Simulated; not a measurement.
## Hypothetical P6_3/mmc PbI2: stacking variants

Consider PbI₂ in the 2H-MoS2 type structure (space group P6_3/mmc, No. 194; a hypothetical phase, not in the database extracts checked).

```
CELL_PARAMETERS angstrom
      4.39769     0.00000     0.00000
     -2.19884     3.80851     0.00000
      0.00000     0.00000    14.84532
ATOMIC_POSITIONS crystal
  Pb 0.33333 0.66667 0.75000
  Pb 0.66667 0.33333 0.25000
  I  0.33333 0.66667 0.11212
  I  0.66667 0.33333 0.61212
  I  0.66667 0.33333 0.88788
  I  0.33333 0.66667 0.38788
```

Each stacking is fully relaxed; a/√3 is a third of the long diagonal of a hexagonal layer's cell, and shifts in brackets are in units of the in-plane vectors.

Levels (PAW, earlier PAW set): PBE-D3(BJ) (420 eV, scalar-relativistic without spin-orbit coupling); HSE06 (420 eV, scalar-relativistic without spin-orbit coupling).

Band gaps by level, all at the geometries relaxed with PBE-D3(BJ):

| case | PBE-D3(BJ) | HSE06 |
|---|---|---|
| base | 1.99 eV | 2.58 eV |
| one layer a cell, next layer not shifted, start P-6m2 | 2.07 eV | 2.68 eV |
| one layer a cell, next layer shifted by a/√3 one way, start R3m | 2.25 eV | 2.85 eV |
| two layers a cell, second turned by 180° and shifted by a/√3 the other way, start P6_3/mmc | 2.20 eV | 2.81 eV |
| two layers a cell, second shifted by a/√3 one way, start P-6m2 | 2.23 eV | 2.83 eV |
| two layers a cell, second turned by 180° and shifted by a/√3 one way, start P6_3/mmc | 2.18 eV | 2.79 eV |

Single points use the geometry relaxed with PBE-D3(BJ). The hybrid gap comes from the SCF mesh plus the semilocal run's edge points and a few special points and is an upper bound. Spin-orbit coupling, missing from the scalar runs, can matter with I and Pb. No phonon test of stability was made.
